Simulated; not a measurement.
A structure of Al0.875Ga0.125N (wurtzite type, (0001) cell of 16 atoms) strained to AlN (held in plane at the lattice of AlN; the alloy is one fixed pattern in a 16-atom cell, repeated, and so ordered) off equilibrium:

```yaml
crystal:
  lattice:
    - [6.26040, 0.00000, 0.00000]
    - [-3.13020, 5.42167, 0.00000]
    - [0.00000, 0.00000, 5.05859]
  atoms:
    - { symbol: Al, position: [0.16667, 0.33333, 0.00000] }
    - { symbol: Ga, position: [0.16667, 0.83333, 0.00000] }
    - { symbol: Al, position: [0.66667, 0.33333, 0.00000] }
    - { symbol: Al, position: [0.66667, 0.83333, 0.00000] }
    - { symbol: N, position: [0.16667, 0.33333, 0.37600] }
    - { symbol: N, position: [0.16667, 0.83333, 0.37600] }
    - { symbol: N, position: [0.66667, 0.33333, 0.37600] }
    - { symbol: N, position: [0.66667, 0.83333, 0.37600] }
    - { symbol: Al, position: [0.33333, 0.16667, 0.50000] }
    - { symbol: Al, position: [0.33333, 0.66667, 0.50000] }
    - { symbol: Al, position: [0.83333, 0.16667, 0.50000] }
    - { symbol: Al, position: [0.83333, 0.66667, 0.50000] }
    - { symbol: N, position: [0.33333, 0.16667, 0.87600] }
    - { symbol: N, position: [0.33333, 0.66667, 0.87600] }
    - { symbol: N, position: [0.83333, 0.16667, 0.87600] }
    - { symbol: N, position: [0.83333, 0.66667, 0.87600] }
```

Level of theory: PBE (plane waves to 420 eV, PAW). Scalar-relativistic, without spin–orbit coupling. Its k-point mesh 6×6×6, Fermi–Dirac width 0.01 eV.

Task: What forces act on the atoms (eV/Å, in the order given), and what is the pressure?

Result: 
| atom | Fx | Fy | Fz |
|---|---|---|---|
| Al1 | -0.025 | -0.015 | -0.238 |
| Ga2 | 0.000 | 0.000 | -0.157 |
| Al3 | 0.025 | -0.015 | -0.238 |
| Al4 | 0.000 | 0.029 | -0.238 |
| N5 | 0.003 | 0.001 | 0.233 |
| N6 | 0.000 | 0.000 | 1.394 |
| N7 | -0.003 | 0.001 | 0.233 |
| N8 | 0.000 | -0.003 | 0.233 |
| Al9 | 0.000 | 0.002 | -0.265 |
| Al10 | 0.002 | -0.001 | -0.265 |
| Al11 | 0.000 | 0.000 | -0.257 |
| Al12 | -0.002 | -0.001 | -0.265 |
| N13 | 0.000 | 1.035 | -0.145 |
| N14 | 0.896 | -0.517 | -0.145 |
| N15 | 0.000 | 0.000 | 0.265 |
| N16 | -0.896 | -0.517 | -0.145 |

Pressure: 1.22 GPa.
